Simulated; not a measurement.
For Hf (Fm-3m, No. 225, 1 atom in the cell; start COD 1534929; another form than the element's usual one), PBEsol (plane waves, PAW) gives:

- lattice constant a = 4.419 Å
- cohesive energy = 6.99 eV/atom

Task: What does r²SCAN+rVV10 (plane waves, PAW) give for the same quantities?

Result: 
- lattice constant a: 4.459 Å (rises by 0.9 %)
- cohesive energy: 6.60 eV/atom (shrinks by 0.39 eV/atom)

Changes are worked out from the printed values.

Unless a cell is named, each level is at its own relaxed cell (PBEsol 21.57, r²SCAN+rVV10 22.17 Å³/atom).

Levels without +SOC leave out spin–orbit coupling, which shifts energies and cells of such heavy elements.

Caveats: the relaxation could not lower the start's symmetry, so the cell can be a saddle point above a distorted one (PBEsol, r²SCAN+rVV10). The program's density-functional and Hartree–Fock values are scalar-relativistic unless marked +SOC, with PAW data made under PBE.
